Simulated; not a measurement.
Base system: a 16-atom supercell of BeO in the wurtzite structure (space group P6_3mc, No. 186) at its relaxed geometry.

```
BeO
1.0
    5.38097     0.00000     0.00000
   -2.69049     4.66006     0.00000
    2.69049     4.66006     4.36988
Be O
8 8
Direct
  0.33188   0.16522   0.00145
  0.33188   0.66522   0.00145
  0.83188   0.16522   0.00145
  0.83188   0.66522   0.00145
  0.66522   0.83188   0.50145
  0.66522   0.33188   0.50145
  0.16522   0.83188   0.50145
  0.16522   0.33188   0.50145
  0.70958   0.54292   0.62375
  0.70958   0.04292   0.62375
  0.20958   0.54292   0.62375
  0.20958   0.04292   0.62375
  0.04292   0.20958   0.12375
  0.04292   0.70958   0.12375
  0.54292   0.20958   0.12375
  0.54292   0.70958   0.12375
```

The values are results of r2SCAN (PAW, without spin-orbit coupling), not measurements.

One neutral defect a cell, atoms relaxed at fixed cell.

One change was made to it. Results:

The pressure goes from zero to 44.8 GPa; the largest displacement of a host atom from its site in the perfect cell is 0.59 Å.

Q: Which of these changes matches the shifts?
(A) Ho on a Be site
(B) O vacancy, symmetric start
(C) Be interstitial (started 1.65 Å from the nearest host atom)

A: A, Ho on a Be site. For comparison, the pressure in the other runs: Be interstitial (started 1.65 Å from the nearest host atom) gives 26.2 GPa; O vacancy, symmetric start gives -3.2 GPa.

Other magnetic orders, which the real material may have, were not ruled out. The 4f electrons are in the valence with no U and their state was not checked, so volumes and moments can be off. The cell is small, so the values are those of an ordered compound at a high defect concentration; dilute-limit values will differ. Defects with a symmetric start kept the site's symmetry and may sit on a saddle; the others started slightly shaken. Starting moments died away, wholly or in part, for Be interstitial (started 1.65 Å from the nearest host atom) and O vacancy; another magnetic solution may exist. No Hubbard U is applied, and correlation can decide whether such a compound is a metal.
